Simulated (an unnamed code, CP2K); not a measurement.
LaIn5Ir (P1, 7 atoms in the cell) computed with different codes at matched settings

Self-consistent single point, at a second geometry (atoms moved at random). First geometry:

```
CELL_PARAMETERS angstrom
      4.74610     0.00000     0.00000
      0.00000     4.74610     0.00000
      0.00000     0.00000     7.67273
ATOMIC_POSITIONS crystal
  La 0.00000 0.00000 0.00000
  In 0.50000 0.00000 0.69287
  In 0.50000 0.00000 0.30713
  In 0.00000 0.50000 0.69287
  In 0.00000 0.50000 0.30713
  In 0.50000 0.50000 0.00000
  Ir 0.00000 0.00000 0.50000
```

Second geometry:
```
LaIn5Ir
1.0
    4.74610     0.00000     0.00000
    0.00000     4.74610     0.00000
    0.00000     0.00000     7.67273
La In Ir
1 5 1
Direct
  0.99000   0.00536   0.99383
  0.49428   0.98613   0.69446
  0.50675   0.00460   0.30204
  0.00529   0.50098   0.70249
  0.00292   0.51257   0.30647
  0.50066   0.49361   0.99013
  0.00009   0.99674   0.51058
```

Shared settings, as the unnamed code writes them: kpoints.mp_grid.grid = 5 5 3; scf.occupations.method = fermi_dirac; scf.occupations.width = 0.136 eV. Potentials and cutoffs stand in the table.

```csv
code,model,ΔF from the first geometry (meV/atom),pressure (GPa),largest force (eV/Å),cutoff
CP2K,"LDA (Pade form), GPW, DZVP-MOLOPT-SR-GTH basis, GTH-PADE potentials (GTH_POTENTIALS)",14.5,-5.51,0.577,grid 500 Ry
unnamed code,"LDA (PW92), PAW files made with PBE",13.2,-5.55,0.522,420 eV
```

Size of the force on each atom (eV/Å): Sizes of forces hide their directions.

```
code      La1    In2    In3    In4    In5    In6    Ir7
------  -----  -----  -----  -----  -----  -----  -----
CP2K    0.486  0.367  0.451  0.577  0.458  0.248  0.483
unnamed  0.442  0.320  0.411  0.522  0.408  0.246  0.431
```

On the unnamed code's run: spin-orbit coupling is off. Spin polarisation is off.

The spread over the programs that give each value: ΔF from the first geometry within 1.3 meV/atom; pressure within 0.04 GPa; largest force within 0.055 eV/Å.

CP2K uses small atom-centred bases, whose incompleteness enters pressures, forces and empty levels differently from a plane-wave cutoff. The unnamed code's pressure is given at a fixed set of plane waves, as the other plane-wave codes print theirs.

The starting cell comes from a database of computed structures (which also holds hypothetical and non-ambient phases and stackings), without a prior relaxation at this level. Its lattice was rescaled by a random factor within 2.5 % of one. For this run, on top of that: atoms moved at random.

Keys are those of the unnamed code.
